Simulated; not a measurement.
## BaTiO3 (Amm2, No. 38, 5 atoms in the cell; start mp-5777): band gap by level of theory

No measured value is used here.

```
level (code)           value (eV)  cell (Å³/atom)
---------------------  ----------  --------------
LDA                 2.03           12.27
PBEsol              2.15           12.69
r²SCAN              2.66           13.02
r²SCAN-D4           2.63           12.91
r²SCAN+rVV10        2.56           12.83
```

Computed values are for a static lattice. Spin–orbit coupling is included only where a level's name says +SOC; with heavier elements it mostly lowers gaps and can invert bands.  LDA, PBEsol, r²SCAN, r²SCAN-D4, r²SCAN+rVV10: the gap is read on the k mesh or supercell of the run alone and can be too large. LDA, PBEsol, r²SCAN, r²SCAN-D4, r²SCAN+rVV10: the relaxation could not lower the start's symmetry, so the cell can be a saddle point above a distorted one. Each level is taken at its own relaxed cell. The program's density-functional and Hartree–Fock values are scalar-relativistic unless marked +SOC, with PAW data made under PBE.

A start named mp-… is a Materials Project structure, which need not be a measured phase.

The program is an electronic-structure code.
